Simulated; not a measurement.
Nb: stress against strain

Nb (bcc, Im-3m, 18.157 Å³/atom at rest, cube axes along x, y and z) under a strain ε along a cube axis (axis z), the other axes held. PBE in a plane-wave DFT program (PAW, default set), 420 eV, 28×28×28 Γ-centred mesh, Fermi-Dirac smearing 0.10 eV; ions are relaxed within the symmetry of each cell. Stress is positive for a compressed cell.

Here s stands for strain and y for stress zz.

| strain (%) | stress zz (GPa) |
|---|---|
| -1.50 | 3.75 |
| -1.00 | 2.48 |
| -0.50 | 1.23 |
| 0.00 | 0.00 |
| 0.50 | -1.20 |
| 1.00 | -2.38 |
| 1.50 | -3.52 |
| 3.00 | ? |

Taking a straight line for y over the 7 complete rows: Means: s 0, y 0.051. About the means, the sum of products is -16.980 and the sum of squares of s is 7.0000; the slope is their ratio. Least squares gives y = 0.051 - 2.4257·s. Residuals (row less fit): 0.060, 0.003, -0.034, -0.051, -0.038, -0.005, 0.068; standard error 0.052 (degrees of freedom: 5). The slope gives the elastic constant C11 = 243 ± 2.0 GPa.

### Question
Estimate the missing y (s = 3.00); what did the run itself give?

### Answer
y = 0.051 - 2.4257 × 3.0 = -7.226 GPa. The calculation gives -6.79 GPa, 0.436 GPa above the prediction (4.1 % of the range of y in the table). The row lies outside the fitted rows, so this is an extrapolation. From the scatter of the fitted rows alone, a prediction at this place has a standard error of 0.081 GPa, so the miss is 5.4 times that.

One order more, fitted to all 13 runs of the series, follows each within 0.01, so the miss is the next term of a smooth law. In a metal these values are sensitive to mesh and smearing; energies are taken to zero smearing, stresses follow the free energy. Rows are the converged runs of the series near zero and its far end; series whose fitted rows scatter by over a few per cent of the range, as at a crossing or softening among them, aren't shown in this form. Most that stay on the fit to the last digits aren't either.
